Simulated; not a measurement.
Cell and atoms of amorphous Si24O48Co:

```xyz
73
Lattice="10.2199 0.1797 0.1315 0.1797 10.1978 -0.0134 0.1315 -0.0134 10.0916" Properties=species:S:1:pos:R:3 pbc="T T T"
Si     0.2533     3.8580     0.0130
Si     7.5507     0.3965     2.0602
Si     7.5662     9.6883     9.2263
Si     5.4652     9.4383     3.9687
Si     7.9436     8.1146     5.0910
Si     4.1197     6.7404     7.6817
Si     4.2892     7.2958     2.3411
Si     6.4396     2.9810     3.0363
Si     7.9105     4.8821     8.9218
Si     0.8685     0.7801     6.9572
Si     5.1008     1.0436     8.2802
Si     0.8464     3.1309     2.6022
Si     9.0119     7.4752     8.0050
Si     1.0363     0.9052     9.3025
Si     4.8273     8.7346     9.7517
Si     1.5732     3.4093     5.4302
Si     5.2933     3.5657     0.2234
Si     4.4260     1.9377     5.2251
Si     5.9684     5.5131     6.7280
Si     2.6868     4.9611     1.1216
Si     6.6161     5.7910     3.6845
Si     0.6027     8.7841     4.6260
Si     0.4047     0.0246     2.0831
Si     1.3950     6.4601     6.3732
O      0.7852     1.5060     2.6298
O      4.3329     8.4743     1.2331
O      8.2850     6.4584     9.0421
O      4.2899     0.1132     9.4460
O      5.5764     6.2786     2.5207
O      6.4794     9.7435     2.6969
O      6.7222     0.5349     8.1073
O      1.3879     5.0733     0.0727
O      9.9294     3.8839     1.6944
O      9.1899     9.0718     4.7260
O      8.9438     8.9181     8.7666
O      4.6585     1.6858     6.8132
O      7.4235     0.4923     0.4408
O      9.9802     0.9781     8.3419
O      4.3509     0.4804     4.4617
O      7.7498     6.9347     3.9757
O      4.0179     4.5878     0.2689
O      9.3547     4.1435     9.1884
O      1.0611     9.8173     5.8137
O      1.2369     9.1772     3.1654
O      5.9059     5.4251     5.1200
O      1.1877     2.4559     9.7738
O      6.7948     4.4111     9.9905
O      0.9982     7.2387     4.9869
O      2.9945     6.3198     2.0188
O      5.2188     2.4345     9.1805
O      7.2523     4.7471     7.3930
O      2.3071     3.7146     2.1226
O      5.6142     7.1572     7.0374
O      5.6361     2.7140     4.4392
O      9.2295    10.0036     2.2397
O      6.4701     8.5296     9.6966
O      1.1011    10.1250     0.5012
O      5.4428     2.9586     1.7430
O      0.6377     3.6606     4.1175
O      0.3229     6.8291     7.5559
O      2.8309     7.0896     6.7925
O      6.5560     9.0205     5.1627
O      1.5569     4.8478     6.2102
O      8.2376     7.4401     6.5485
O      7.5757     1.8462     2.7916
O      3.0675     2.8471     5.0543
O      4.5394     5.1269     7.4962
O      7.2505     4.3944     3.1617
O      2.1109     0.5896     8.0603
O      4.4094     8.2010     3.7248
O      0.8318     2.2580     6.2993
O      3.9736     7.4548     9.1166
Co     6.1602     9.0092     7.3862
```

All values below come from PBE, scalar-relativistic without spin-orbit coupling (plane waves to 420 eV, PAW). In the spin-polarised cell the level spacing at the Fermi energy can part levels of unlike spin.

A CHGNet melt-quench gave the starting glass, which DFT then relaxed. O atoms were pushed apart under 1.9 Å during the dynamics, to hinder bonds among them. The hot cell started wider than the set density and was brought back towards it in steps. It is the lowest in DFT energy of 2 quenches. It is a model cell: composition and starting density were chosen by hand, and all elements were melted together. No dispersion term was used. Its density started from a set value of 2.27 and ended at 2.37 g/cm³. The quench (nominally 480 K/ps over its main leg) was far faster than any real one, so the model tends to hold more defects than a real film. A cell of this size samples the disorder only roughly. Volume and shape were free in the relaxation. On a 2×2×2 Γ-centred mesh force components of up to 0.16 eV/Å stay, since the relaxation ran on the zone centre alone.

Neighbours within Si-Si 2.60 Å, Si-O 1.90 Å, Si-Co 2.61 Å, O-O 1.58 Å, O-Co 2.30 Å, Co-Co 2.77 Å count as bonded. Two cations that share two anions don't count as bonded, nor two that share one unless they lie closer than Si-Si 2.38 Å, Si-Co 2.54 Å, Co-Co 2.70 Å.

Q: Give the coordination numbers, mean bond lengths and angles.

A: 
* **Mean coordination of Si by anions**: 4.00 (24 with 4); 1 close contacts or bonds to cations besides
* **Mean coordination of O**: 2.06 (45 with 2, 3 with 3)
* **Mean coordination of Co by anions**: 3.00 (1 with 3); 1 close contacts or bonds to cations besides
* **Mean Si-O bond**: 1.643 Å (spread 0.021 Å, 96 counted)
* **Mean O-Co bond**: 2.075 Å (spread 0.131 Å, 3 counted)
* **Bond angle at Si**: mean 108.9°, spread 9.0°
* **Bond angle at O**: mean 132.2°, spread 20.3°
* **Bond angle at Co**: mean 109.1°, spread 39.0°

Q: Which atoms depart from the most common coordination of their element?

A: Si3 has 5 (O37 1.64 Å, O35 1.64 Å, O56 1.66 Å, O31 1.68 Å, Co73 2.41 Å); O31 has 3 (Si3 1.68 Å, Si11 1.71 Å, Co73 2.01 Å); O53 has 3 (Si6 1.68 Å, Si19 1.71 Å, Co73 1.96 Å); O62 has 3 (Si5 1.66 Å, Si4 1.67 Å, Co73 2.26 Å).

Q: List the pairs of like atoms that count as bonded by the rules above.

A: There are none by these rules.
